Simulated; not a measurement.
ZrAu₂ (I4/mmm, No. 139; structure not from a measured cell): properties by level of theory

```json
[
 {"level (code)": "LDA", "lattice parameter a (Å)": "3.517", "c axis length (Å)": "8.657", "cohesive energy (eV/atom)": "6.03"},
 {"level (code)": "PBE", "lattice parameter a (Å)": "3.596", "c axis length (Å)": "8.848", "cohesive energy (eV/atom)": "4.70"},
 {"level (code)": "PBEsol", "lattice parameter a (Å)": "3.542", "c axis length (Å)": "8.730", "cohesive energy (eV/atom)": "5.39"},
 {"level (code)": "PBE-D3(BJ)", "lattice parameter a (Å)": "3.547", "c axis length (Å)": "8.771", "cohesive energy (eV/atom)": "5.33"}
]
```

Caveats: the relaxation could not lower the start's symmetry, so the cell can be a saddle point above a distorted one (LDA, PBE, PBEsol, PBE-D3(BJ)). The program's density-functional and Hartree–Fock values are scalar-relativistic unless marked +SOC, with PAW data made under PBE.

Computed values are for the static lattice.

The program is a quantum-chemistry and plane-wave code.
